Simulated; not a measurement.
The reference is GaN in the rock salt structure (space group Fm-3m, No. 225; a = 4.2195 Å; a model cell). Axes: x, y, z lie along the cube axes.

All numbers come from PBEsol (plane waves to 420 eV, PAW, no SOC).

Base values:

| Property | Result |
|---|---|
| Electron mass | 0.47 mₑ along k, 0.18 mₑ across (at X) |
| Band gap | 0.54 eV |
| Smallest direct gap | 2.80 eV |

It is then changed as follows: uniaxial strain ε_xx = −1.13 %, all other strain components held at zero, atoms relaxed at fixed cell.

Problem. Estimate the effect on the electron mass, band gap, smallest direct gap and stress.

Solution. The electron mass goes from 0.47 mₑ along k, 0.18 mₑ across (at X) to 0.45 mₑ along k, 0.18 mₑ across (at X); the band gap stays essentially unchanged (0.54 eV against 0.55 eV); the smallest direct gap goes up by 0.11 eV (2.80 eV → 2.91 eV); the stress (xx, yy, zz, yz, xz, xy; compression positive) comes out as (4.33, 1.98, 1.98, 0.00, 0.00, 0.00) GPa.

Effective masses come from finite differences of ±0.01 Å⁻¹. Along k means along the line from Γ to the band edge. No phonon test of stability was made. The base started in Pnma and relaxed to Fm-3m at this level. This is not the structure that GaN has at room temperature and ambient pressure.

The program is a code for electronic structure.
